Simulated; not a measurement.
A one-dimensional CsBr body, 8 atoms a period, off equilibrium:

```yaml
crystal:
  lattice:
    - [14.50000, 0.00000, 0.00000]
    - [0.00000, 14.50000, 0.00000]
    - [0.00000, 0.00000, 6.96960]
  atoms:
    - { symbol: Cs, position: [0.37983, 0.37983, 0.00000] }
    - { symbol: Br, position: [0.37983, 0.37983, 0.50000] }
    - { symbol: Br, position: [0.37983, 0.62017, 0.00000] }
    - { symbol: Cs, position: [0.37983, 0.62017, 0.50000] }
    - { symbol: Br, position: [0.62017, 0.37983, 0.00000] }
    - { symbol: Cs, position: [0.62017, 0.37983, 0.50000] }
    - { symbol: Cs, position: [0.62017, 0.62017, 0.00000] }
    - { symbol: Br, position: [0.62017, 0.62017, 0.50000] }
```

Level of theory: PBE (plane waves to 420 eV, PAW). Mesh 1×1×44. No spin polarisation. It repeats along c; a and b span vacuum. A hypothetical model. Values not marked SOC lack spin–orbit coupling. Fermi–Dirac width 0.02 eV.

Task: What forces act on the atoms (eV/Å, in the order given)?

Result: 
```tsv
atom	Fx	Fy	Fz
Cs1	-0.095	-0.095	0.000
Br2	-0.074	-0.074	0.000
Br3	-0.074	0.074	0.000
Cs4	-0.095	0.095	0.000
Br5	0.074	-0.074	0.000
Cs6	0.095	-0.095	0.000
Cs7	0.095	0.095	0.000
Br8	0.074	0.074	0.000
```
